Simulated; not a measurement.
Worked example: self-consistent single point of BeTe (F-43m, 2 atoms in the cell) in the unnamed code.

Method of the run: HSE06, default PAW files made with PBE (plane waves; the unnamed code).

```
CELL_PARAMETERS angstrom
      0.00000     2.83146     2.83146
      2.83146     0.00000     2.83146
      2.83146     2.83146     0.00000
ATOMIC_POSITIONS crystal
  Be 0.00000 0.00000 0.00000
  Te 0.75000 0.75000 0.75000
```

Reference input (self-consistent single point, DFT, HSE06, plane waves, default PAW files made with PBE): basis.ecutwfc = 420 eV; kpoints.mp_grid.grid = 5 5 5; hamiltonian.xc = hse06; hamiltonian.pseudopotentials = {kind: paw} (the program's default PAW files); scf.occupations.method = gaussian; scf.occupations.width = 0.02 eV. This run's input differs from it in these lines:

Unnamed-code input:
```diff
@@ -12,3 +12,3 @@
   mp_grid:
-    grid: [5, 5, 5]
+    grid: [4, 4, 4]
 hamiltonian:
```

Log, with long lists cut:

```
   [... inner SCF lines left out ...]
SCF 1 stopped early in 2 iterations: F = -7073.368591 eV  dr2 = 8.46e-5
Functional: x = pbe(κ = 0.804, μ = 0.2195149727645171) + 0.25 (exact − pbe) at short range (hse, ω = 0.20786987370883472 Å⁻¹), c = pbe(β = 0.06672455060314922); HSE06 as pw.x's `hse` composes it (authors' and Libxc's form: `xc: wpbeh`)
Exchange kernel: α = 0.2500, screened, ω = 0.2079 Å⁻¹, Wigner–Seitz truncation, v(0) = 1027.0440 eV·Å³, q-mesh 4×4×4, nearest image of the exchange supercell L = 16.02 Å, pair-density grid 15×15×15, without the augmentation charges, whose exchange [...]
SCF 2 stopped early in 5 iterations: F = -7078.113067 eV  dr2 = 1.92e-6
hybrid outer 1: dexx = +2.406e-3 eV, tail = 4.90e-5 eV
Exchange kernel: α = 0.2500, screened, ω = 0.2079 Å⁻¹, Wigner–Seitz truncation, v(0) = 1027.0440 eV·Å³, q-mesh 4×4×4, nearest image of the exchange supercell L = 16.02 Å, pair-density grid 15×15×15, without the augmentation charges, whose exchange [...]
SCF 3 converged in 5 iterations: F = -7078.113199 eV  dr2 = 1.96e-9
hybrid outer 2: dexx = +5.428e-7 eV, tail = 1.49e-8 eV, Δε = 2.53e-3 eV (about 9.57e-5 eV left of the loop's levels)
hybrid SCF converged: 2 outer / 10 inner (+2 warm-up), last move |dexx| = 5.43e-7 eV, tail = 1.49e-8 eV
Stability not checked (fock_operator)
Free energy (F): -7078.113199 eV
Frozen-core exchange: fock
Internal energy: -7078.113199 eV  (E = F + TS)
E sigma→0 (E₀):  -7078.113199 eV
Fermi energy:    8.100504 eV
--- Forces (eV/Å), atoms counted from 1 ---
  atom   1  Be    -0.00000000     0.00000000     0.00000000
  atom   2  Te    -0.00000000     0.00000000    -0.00000000
--- Stress (GPa, compression-positive) ---
       -0.601816       0.000000      -0.000000
        0.000000      -0.601816       0.000000
       -0.000000       0.000000      -0.601816
  P = ⅓ Tr σ = -0.6018 GPa (-6.018 kbar)
  The stress holds the Pulay correction. Without it, at fixed plane waves, as pw.x and ABINIT print it: P = -0.6284 GPa
```

The run converged, with 12 iterations in all over 3 SCF loops. Against the reference run the free energy goes up by 26.2 meV/atom, the pressure goes from -0.91 to -0.60 GPa and the gap on the mesh goes from 2.815 to 2.716 eV.

The starting cell comes from a database of computed structures (which also holds hypothetical and non-ambient phases and stackings), without a prior relaxation at this level. Spin-orbit coupling is off. The unnamed code's pressure includes its estimate of the finite-basis (Pulay) stress.
